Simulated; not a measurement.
Unnamed-code run on LaB6 (P4mm, 7 atoms in the cell): self-consistent single point

Level of theory: PBE, PAW files (plane waves; the unnamed code).

This input was run:

Unnamed-code input:
```yaml
crystal:
  lattice:
    - [4.147520, 0.000000, 0.000000]
    - [0.000000, 4.147520, 0.000000]
    - [0.000000, 0.000000, 4.147520]
  atoms:
    - { symbol: La, position: [0.000000, 0.000000, 0.012055] }
    - { symbol: B, position: [0.801000, 0.500000, 0.500000] }
    - { symbol: B, position: [0.500000, 0.199000, 0.500000] }
    - { symbol: B, position: [0.500000, 0.801000, 0.500000] }
    - { symbol: B, position: [0.199000, 0.500000, 0.500000] }
    - { symbol: B, position: [0.500000, 0.500000, 0.801000] }
    - { symbol: B, position: [0.500000, 0.500000, 0.199000] }
basis:
  ecutwfc: 420.0 eV
kpoints:
  mp_grid:
    grid: [8, 8, 8]
hamiltonian:
  xc: pbe
  pseudopotentials:
    paw: { folder: ./paw }
    kind: paw
scf:
  occupations:
    method: fermi_dirac
    width: 0.1 eV
output:
  forces: true
  eigenvalues: true
  stress: true
```

The program printed (abridged):

```
WARN dft: RAYON_NUM_THREADS=1 ignored (pool sized by the plan → 1); use --threads N
Pseudopotentials: kind: paw
Pseudopotential: La, paw, valence charge 11
Pseudopotential: B, paw, valence charge 3
Crystal: 7 atoms, lattice volume = 71.345 Å³
Basis set: ecut = 420 eV, 1365 PW (Γ), exchange–correlation on 60×60×60 points (8 copies of the dense FFT grid, shifted against one another)
Bands: 22, of which v1, the nominal top of the filled ones, is band 15 counted from 1 (14 counted from 0)
Symmetry: 8 space group operations
Space group: P4mm (ITA 99), of the structure as read, at distance tolerance 4.1e-5 Å
k-points: 75 of 512 (time reversal used)
Initial density: superposition of atomic densities (chi_scale 0.1, normalization cell, long waves kept (reshape's long-wave potential 0.00 eV rms))
Initial wavefunctions: pseudopotential atomic-orbital guess
Eigensolver: davidson
Functional: x = pbe(κ = 0.804, μ = 0.2195149727645171), c = pbe(β = 0.06672455060314922)
SCF iter   1: F=—  HF=-7192.107663 eV  |F-HF|=—  |Δ(HF+E_count)|=         —  Δρ=7.18e-2  dr2=7.38e0  ethr=3.10e-3  ⟨swp⟩=5.4  Hψ=8201  notcnv=0
all-band conjugate gradients solve this SCF's bands
preconditioner: auto → Kerker (q_TF=auto, 2.348 Å⁻¹)
SCF iter   2: F=—  HF=-7190.549266 eV  |F-HF|=—  |Δ(HF+E_count)|=    1.56e0  Δρ=4.10e-2  dr2=2.61e0  ethr=3.10e-3  ⟨swp⟩=3.4  Hψ=3787  notcnv=0  defer=45
SCF iter   3: F=—  HF=-7189.733333 eV  |F-HF|=—  |Δ(HF+E_count)|=   8.16e-1  Δρ=6.19e-3  dr2=2.29e-2  ethr=3.10e-3  ⟨swp⟩=4.1  Hψ=4244  notcnv=0  defer=23
SCF iter   4: F=—  HF=-7189.736300 eV  |F-HF|=—  |Δ(HF+E_count)|=   2.97e-3  Δρ=3.12e-3  dr2=1.35e-2  ethr=7.91e-5  ⟨swp⟩=3.1  Hψ=4099  notcnv=0
SCF iter   5: F=—  HF=-7189.733062 eV  |F-HF|=—  |Δ(HF+E_count)|=   3.24e-3  Δρ=1.11e-3  dr2=1.39e-3  ethr=4.67e-5  ⟨swp⟩=2.9  Hψ=3032  notcnv=0
SCF iter   6: F=—  HF=-7189.733015 eV  |F-HF|=—  |Δ(HF+E_count)|=   4.77e-5  Δρ=1.54e-4  dr2=1.59e-5  ethr=4.81e-6  ⟨swp⟩=2.3  Hψ=3160  notcnv=0
SCF iter   7: F=—  HF=-7189.732962 eV  |F-HF|=—  |Δ(HF+E_count)|=   5.27e-5  Δρ=3.55e-5  dr2=1.72e-6  ethr=5.48e-8  ⟨swp⟩=2.0  Hψ=2609  notcnv=0
SCF iter   8: F=-7189.732962 eV  HF=-7189.732962 eV  |F-HF|=1.30e-8  |Δ(HF+E_count)|=   7.98e-8  Δρ=5.29e-6  dr2=3.32e-8  ethr=3.45e-10  ⟨swp⟩=6.1  Hψ=10076  notcnv=0
SCF 1 converged in 8 iterations: F = -7189.732962 eV  dr2 = 3.32e-8
SCF converged after 8 iterations
Free energy (F): -7189.732962 eV
Harris-Foulkes:  -7189.732962 eV  (|F-HF|=1.30e-8)
Internal energy: -7189.706881 eV  (E = F + TS)
E sigma→0 (E₀):  -7189.719922 eV
Entropy (-TS):   -0.026080 eV (-3.726 meV/atom)
Fermi energy:    12.092898 eV
--- Per-component energies (eV) ---
  E_band       = 48.957039
  E_kinetic    = 489.142705
  E_local      = -348.776863  (includes V_loc(G=0)·N_el)
  E_nonlocal   = 136.206044
  E_hartree    = 121.405827
  E_xc         = -342.283817
  E_vxc        = -379.980421  (∫ρ·V_xc dr)
  E_paw        = -5887.179138  (= ΣΔE_a)
  E_vpaw       = -90.445359  (= ΣTr[D̂ρ^β])
  E_aug_tail   = 0.000036  (compensation charges beyond the density's cutoff)
  E_ewald      = -1358.221675
  E_smearing   = -0.026080  (= −TS)
  E_closure    = -0.000000  (closes the sum)
  Σ components = -7189.732962   (vs F -7189.732962, Δ=0.00e0)
--- Forces (eV/Å), atoms counted from 1 ---
  atom   1  La     0.00000000     0.00000000    -0.27813517
  atom   2  B     -0.20134810     0.00000000     0.06286929
  atom   3  B      0.00000000     0.20134810     0.06286929
  atom   4  B      0.00000000    -0.20134810     0.06286929
  atom   5  B      0.20134810     0.00000000     0.06286929
  atom   6  B      0.00000000     0.00000000    -0.18055795
  atom   7  B     -0.00000000     0.00000000     0.20718508
  max |Σ_I F_I| component: 3.09e-5 eV/Å
--- Stress (GPa, compression-positive) ---
        0.820046       0.000000       0.000000
        0.000000       0.820046       0.000000
        0.000000       0.000000       0.874855
  P = ⅓ Tr σ = 0.8383 GPa (8.383 kbar)
  The stress holds the Pulay correction. Without it, at fixed plane waves, as pw.x and ABINIT print it: P = 0.6804 GPa
--- Band table (eV; the first three rows and the last of 75) ---
  k-point 0: bands = ["-20.8785", "-4.6122", "-4.6101", "-4.6101", "-3.3658", "4.2382", "4.6239", "4.6311", "4.6311", "5.1438", "5.1569", "10.3112", "10.3192", "10.3192", "12.3256", "12.3256", "12.3304", "13.6603", "13.6609", "13.9499", "14.1250", "14.1250"]
  k-point 1: bands = ["-20.8748", "-4.7772", "-4.5981", "-4.5981", "-3.1911", "3.4206", "4.6222", "4.6222", "4.7312", "5.2053", "6.0917", "9.8886", "9.8886", "10.3609", "11.6558", "12.8020", "12.8020", "13.6904", "13.9660", "13.9706", "14.1436", "14.1436"]
  k-point 2: bands = ["-20.8659", "-5.0810", "-4.5686", "-4.5686", "-2.8465", "2.4614", "4.5956", "4.5956", "4.9842", "5.3683", "7.3779", "9.2555", "9.2555", "10.4886", "10.6745", "13.4084", "13.4084", "13.6991", "14.0428", "14.1415", "14.1968", "14.1968"]
  k-point 74: bands = ["-20.8058", "-4.8966", "-4.8966", "-4.8956", "-2.4989", "2.1095", "2.1102", "2.1102", "7.4468", "7.4468", "7.4479", "9.7539", "9.7539", "9.7559", "13.6043", "13.8678", "13.8705", "13.8705", "13.8874", "13.8882", "13.8882", "16.5237"]
```

The run converged in 8 iterations.

The starting cell has typed, rounded lattice constants, without a prior relaxation at this level. Its lattice was rescaled by up to half a per cent. One atom was moved a little off its site on purpose. The unnamed code's pressure includes its estimate of the finite-basis (Pulay) stress.
